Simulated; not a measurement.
C54 TiSi2 (1 0 0) on silicon (0 0 1), Sb on 2 of 5 substrate sites at each interface (film strained to the substrate, faces as cut)

A periodic stack without vacuum, C54 TiSi2 (1 0 0) on silicon (0 0 1), Sb on 2 of 5 substrate sites at each interface (film strained to the substrate, faces as cut): substrate slab Si56Sb4, film Si32Ti16, surface cells [[-3, -1], [-1, -2]] and [[-2, -1], [0, -1]], film strained by +1.0 and +4.6 %, faces Si/Si and SiTi/SiTi as cut (like faces can put a slab off its formula).

The start was prepared with a machine-learned potential, and the result is one local minimum, with the in-plane cell held and forces under 0.04 eV/Å; the film can end far from its bulk form.

The numbers are results of PBE (plane waves to 420 eV, PAW), not measurements. Spin–orbit coupling is left out; the runs are not spin-polarised. Its k-point mesh 3×3×1, Fermi–Dirac width 0.05 eV.

The interface area is 74.8 Å² and the period is 27.27 Å. The gaps between the outermost planes at the two interfaces is 1.48 and 1.31 Å and the Si–Ti contacts across the interfaces within 1.22 times the sum of covalent radii is 8, mean 2.80 Å. The Sb–Ti contacts across the interfaces within 1.22 times the sum of covalent radii comes out as 6, mean 3.18 Å and the Sb–Si contacts across the interfaces within 1.22 times the sum of covalent radii comes out as 5, mean 2.88 Å. The Si–Si contacts across the interfaces within 1.22 times the sum of covalent radii is 4, mean 2.43 Å, the hole barrier (PBE, at the middle of a substrate layer that carries a field) is 0.39 eV and the electron barrier (PBE, at the middle of a substrate layer that carries a field) is 0.22 eV. The slope of the mean potential energy in the substrate is +1.0 MV/cm × e.

```xyz
108
Lattice="8.6487 -0.0002 0.0599 -0.0006 8.6480 0.1202 -0.3798 -2.9304 27.2302" Properties=species:S:1:pos:R:3 pbc="T T T"
Si     7.4085     5.3923     2.5582
Si     3.8822     7.0415     2.4478
Si     5.5358     1.9660     2.2077
Si     2.2704     3.5904     2.0354
Si     0.3750     0.1085     2.3631
Sb     5.8475     6.4909     0.8197
Sb     1.8868     7.4272     0.7499
Si     4.0083     2.6715     0.4665
Si     0.4369     4.7956     1.0190
Si     7.2146     0.7401     1.1125
Si     8.2319     2.7008     4.9978
Si     4.7292     4.4257     5.0931
Si     6.4100     7.9355     5.1591
Si     2.9968     1.0082     4.9974
Si     1.3432     6.1226     5.0972
Si     6.4412     3.5765     3.7061
Si     3.0339     5.2243     3.6530
Si     4.7184     0.2000     3.6100
Si     1.3545     1.9052     3.5211
Si     8.2204     7.0731     3.9502
Si     7.3019     5.2592     7.8109
Si     3.8548     7.0153     7.8562
Si     5.6021     1.8067     7.7826
Si     2.1209     3.5389     7.7784
Si     0.3995     0.0654     7.6989
Si     5.5620     6.1633     6.4736
Si     2.1560     7.8804     6.4593
Si     3.8650     2.6802     6.4281
Si     0.4030     4.3987     6.3956
Si     7.3396     0.9798     6.3937
Si     8.1556     2.6281    10.5540
Si     4.7221     4.3587    10.5546
Si     6.4375    -0.8489    10.4778
Si     2.9498     0.9449    10.4682
Si     1.2492     6.0830    10.5128
Si     6.4446     3.5161     9.1753
Si     2.9972     5.2503     9.1740
Si     4.7161     0.0655     9.1342
Si     1.2363     1.7947     9.0970
Si     8.1678     6.9589     9.2108
Si     7.4120     5.2040    13.3479
Si     3.7877     6.9554    13.1527
Si     5.5092     1.7035    13.2488
Si     2.0916     3.4490    13.3330
Si     0.3131    -0.0118    13.1925
Si     5.6165     6.0425    11.9609
Si     2.0422    -0.8081    11.7522
Si     3.8086     2.6341    11.9040
Si     0.4267     4.3303    11.8761
Si     7.2577     0.8663    11.8770
Sb     8.0388     2.2537    16.4161
Sb     4.9549     4.9337    15.8943
Si     6.1393    -1.3264    15.8474
Si     2.6475     0.1090    15.8058
Si     1.5418     6.5805    16.2593
Si     6.5333     3.3834    14.5493
Si     2.7724     5.3781    14.5605
Si     4.6302    -0.0897    14.5371
Si     1.2588     1.6044    14.6046
Si     8.2383    -1.7313    14.7477
Si     7.6446     5.9686    19.2072
Si     3.3514     1.6654    19.2386
Si     0.3161     1.4841    19.2161
Si     4.5512     5.8858    19.1994
Si     6.9333    -0.6022    20.4031
Si     2.5517     3.7789    20.4335
Si     0.9617    -0.6578    20.3800
Si     5.2154     3.7122    20.4700
Si     7.4796     1.5268    21.5930
Si     3.1308     5.9023    21.5940
Si     0.3954     5.8514    21.5862
Si     4.7285     1.5329    21.5742
Si     6.5507     3.9704    18.3833
Si     2.2601    -0.2033    18.1056
Si     1.2521     3.4986    18.1454
Si     5.6856    -0.7644    18.1561
Si     7.3845     5.8025    23.9452
Si     3.1294     1.4990    23.9290
Si     0.4435     1.5095    23.9185
Si     4.6620     5.8761    23.9030
Si     6.6639    -0.7163    25.2226
Si     2.4031     3.6163    25.0792
Si     1.1209    -0.6143    25.1602
Si     5.4081     3.7088    24.9918
Si     7.8323     1.2099    26.1842
Si     3.3288     5.6633    26.1714
Si    -0.0540     6.0524    26.0510
Si     4.4711     1.6794    26.2729
Si     6.8956     3.6658    22.7737
Si     2.5579    -0.6248    22.7167
Si     0.9513     3.6716    22.7710
Si     5.3301    -0.6213    22.7207
Ti     1.7602     5.9215    19.0922
Ti     6.1457     1.5672    19.2021
Ti    -0.3589     3.7089    20.3411
Ti     3.9379    -0.5879    20.2565
Ti     1.7729     1.5297    21.5213
Ti     6.1126     5.8729    21.6001
Ti    -0.4070    -0.5206    17.8004
Ti     3.9246     3.7621    18.1089
Ti     1.7506     5.8470    23.9867
Ti     6.0877     1.4955    24.0451
Ti    -0.4328     3.6489    25.1296
Ti     3.9086    -0.6616    25.1186
Ti     1.8378     1.5092    26.3991
Ti     5.9859     5.7295    26.3097
Ti    -0.3790    -0.6378    22.7410
Ti     3.8893     3.6844    22.7759
```
